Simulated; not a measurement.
Worked calculations on one periodic cell of amorphous Nb40O100: Nb40O100, 140 atoms, volume 2054.9 Å³, made by a melt-quench on the CHGNet potential and relaxed with DFT. O atoms were pushed apart under 1.9 Å during the dynamics, to hinder bonds among them. It is a model cell: composition and starting density were chosen by hand, and all elements were melted together. Cycles of charging were run to anneal it. Calculation: PBE, scalar-relativistic without spin-orbit coupling (plane waves to 420 eV, PAW). Sampling: a 2×2×2 Γ-centred mesh; Fermi-Dirac width 0.02 eV; no spin polarisation. Its volume was held where the quench left it, its shape was free, and it stands at a mean pressure of 0.7 GPa with stress components up to 0.7 GPa; the relaxation ran on the zone centre alone. Its density went from a set 4.30 to 4.30 g/cm³. The cell is small and was quenched far faster than a real film, so it is one sample of the glass.

Count formal charges (Nb +5, O -2). What does the count lead one to expect at the Fermi level, and what does the calculation give?

40 × (+5) + 100 × (-2) = 0. The charges balance, so the anion-derived valence states can be full and a gap can open. On this mesh the highest filled and lowest empty level lie 2.62 eV apart, the PBE gap of this cell, with a localised state at one edge or both.

Four energies for an added electron at PBE on the zone centre alone (charged cells in a uniform background, spin-polarised): neutral at the neutral geometry -238948.484 eV; charged at the neutral geometry -238940.117 eV; charged and relaxed -238940.159 eV; neutral at the charged geometry -238948.419 eV.

Find the two relaxation energies and their sum, the reorganisation energy.

On charging: -238940.117 − (-238940.159) = 0.042 eV. On discharging: -238948.419 − (-238948.484) = 0.065 eV. The sum is 0.107 eV. The carrier's level spreads over 23 of the 140 atoms' worth, so it counts as partly localised, with its largest share on one Nb atom with neighbours O 1.94 Å, O 1.96 Å, O 2.00 Å, O 2.09 Å, O 2.09 Å, O 2.13 Å, O 2.39 Å (neutral geometry). The values are uncorrected: the image energy of a point charge in this cell, 2.84 × 14.40 / (2 × 12.7) = 1.6 eV before screening, is screened by electrons alone at the fixed geometry and by ions too after relaxing, and the carrier can be spread before it relaxes, so the relaxation energy on charging can be off by up to that value times 1/ε∞, some tenths of an eV. The one on discharging compares two neutral cells and has no image term of its own. PBE's self-interaction favours spread-out carriers, so a hybrid can localise more.

Four energies for a hole at PBE on the zone centre alone (charged cells in a uniform background, spin-polarised): neutral at the neutral geometry -238948.484 eV; charged at the neutral geometry -238954.129 eV; charged and relaxed -238954.374 eV; neutral at the charged geometry -238947.638 eV.

Find the two relaxation energies and their sum, the reorganisation energy.

On charging: -238954.129 − (-238954.374) = 0.245 eV. On discharging: -238947.638 − (-238948.484) = 0.846 eV. The sum is 1.091 eV. The carrier's level spreads over 3 of the 140 atoms' worth, so it counts as localised, most on one O atom with neighbours Nb 1.94 Å, Nb 1.94 Å (neutral geometry). The values are uncorrected: the image energy of a point charge in this cell, 2.84 × 14.40 / (2 × 12.7) = 1.6 eV before screening, is screened by electrons alone at the fixed geometry and by ions too after relaxing, and the carrier can be spread before it relaxes, so the relaxation energy on charging can be off by up to that value times 1/ε∞, some tenths of an eV. The one on discharging again compares two neutral cells. PBE's self-interaction favours spread-out carriers, so a hybrid can localise more.
